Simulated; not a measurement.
Base system: Li₂S in the anti-fluorite structure (space group Fm-3m, No. 225; a = 5.706 Å). Axes: x, y, z lie along the cube axes.

Structures relaxed with the program, PBE, PAW, cutoff 420 eV, scalar-relativistic without spin-orbit coupling.

Base:

Simulated powder pattern, Cu Kα1, λ = 1.54056 Å (kinematic, ideal powder, no thermal factors, no anomalous dispersion; the 8 strongest lines at most, above 2 %, up to 2θ = 90°):

```tsv
2θ (°)	I/Imax (%)	hkl
27.05	100	(111)
31.33	23	(200)
44.90	55	(220)
53.20	36	(311)
65.37	8.4	(400)
72.10	14	(331)
82.81	18	(422)
89.09	12	(511)
```

The change: tensor shear ε_xy = +1.43 % (engineering shear γ = 0.0286), atoms relaxed at fixed cell.

After the change:

Simulated powder pattern, Cu Kα1, λ = 1.54056 Å (kinematic, ideal powder, no thermal factors, no anomalous dispersion; the 8 strongest lines at most, above 2 %, up to 2θ = 90°):

```csv
2θ (°),d (Å),I/Imax (%),hkl
26.79,3.325,100,(111)
27.31,3.263,96,(1 -1 1)
31.34,2.852,46,(002)
44.23,2.046,19,(220)
44.90,2.017,72,(202)
45.58,1.988,17,(2 -2 0)
52.77,1.733,24,(311)
53.66,1.707,23,(3 -1 1)
```

The indices refer to the base's conventional cell; one index is shown for lines that coincide. The space group is now Immm (No. 71).

The cells carry an imposed strain or load. No phonon test of stability was made.
